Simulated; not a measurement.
This concerns the energy of one form of MoTe over another. The value is E(A) − E(B), in meV per atom.

A: MoTe (Cmcm), 4 atoms in the cell; this is a structure built by hand that this text hasn't matched to a measured one; metallic (partly filled levels) with PBE; spin state with PBE: run without spin, k-point mesh 10×8×10 on the run's own vectors.
```yaml
crystal:
  lattice:
    - [3.58353, 0.00000, 0.00000]
    - [0.00000, 0.00000, -4.48881]
    - [-1.79177, 5.07588, 0.00000]
  atoms:
    - { symbol: Te, position: [0.35565, 0.75000, 0.71130] }
    - { symbol: Mo, position: [0.07369, 0.75000, 0.14738] }
    - { symbol: Te, position: [0.64435, 0.25000, 0.28870] }
    - { symbol: Mo, position: [0.92631, 0.25000, 0.85262] }
```

B: MoTe (rock salt, Fm-3m), 2 atoms in the cell; this is a structure built by hand that this text hasn't matched to a measured one; metallic (partly filled levels) with PBE; spin state with PBE: run without spin, k-point mesh 10×10×10 on the run's own vectors.
```xyz
2
Lattice="0.0000 2.7850 2.7850 2.7850 0.0000 2.7850 2.7850 2.7850 0.0000" Properties=species:S:1:pos:R:3 pbc="T T T"
Mo     0.0000     0.0000     0.0000
Te     2.7850     2.7850     2.7850
```

All numbers come from an electronic-structure code, plane waves with PAW, the program's default PAW set, cutoff 420 eV, 500 eV for r2SCAN. The structures are at rest with PBE; other levels are single points on them. Neutral cells; Fermi-Dirac smearing of at most 0.05 eV in the solids, energies taken to zero width. The lattices are those relaxed with PBE, so at other levels the solids can be strained, which adds to the spread. A dispersion term (D3(BJ), or D4 for r2SCAN) was computed beside these levels and is taken off wherever the name lacks it. Nuclei at rest; no vibrational terms. Spin-orbit coupling is left out. No Hubbard U is applied. No phonons were computed, so the higher form may be unstable once its symmetry is let go.

Q: Predict the value from PBE.

A: -545 meV/atom for A less B, so MoTe (Cmcm) (A) lies lower.

Q: List the value at the remaining levels and say how far they part.

A: 
```tsv
Level	value (meV/atom)	less PBE
r2SCAN	-541	4
```

The levels shown span only 4 meV/atom, too little to tell them apart.
